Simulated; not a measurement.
How the smallest direct gap on the k points sampled of MgS (model structure, started from the HgTe type, Fm-3m, No. 225, 6 atoms in the cell) moves with the method

No measured value is used here.

Unless a cell is named, each level is at its own relaxed cell (PBEsol 17.39, r²SCAN 17.61 Å³/atom).

Put these levels in order of the smallest direct gap on the k points sampled that they give for MgS (model structure, started from the HgTe type, Fm-3m, No. 225, 6 atoms in the cell), smallest first: HSE06, PBE, PBEsol, r²SCAN, r²SCAN0.

PBEsol (3.64 eV), PBE (3.75 eV), r²SCAN (4.38 eV), HSE06 (4.86 eV), r²SCAN0 (6.04 eV)

At these levels the smallest gap is indirect and lower: r²SCAN0 4.99, PBEsol 2.73, HSE06 3.83, r²SCAN 3.46, PBE 2.82 eV. Computed values are for a static lattice.  Values are at the PBEsol cell; PBEsol at the level's own equilibrium cell; r²SCAN at the level's own relaxed cell. Cutoffs and k meshes differ between the levels. The program's density-functional and Hartree–Fock values are scalar-relativistic unless marked +SOC, with PAW data made under PBE.

A model structure was made by putting elements into a prototype or built by hand; here it ended with the formula and space group of a phase in our tables.
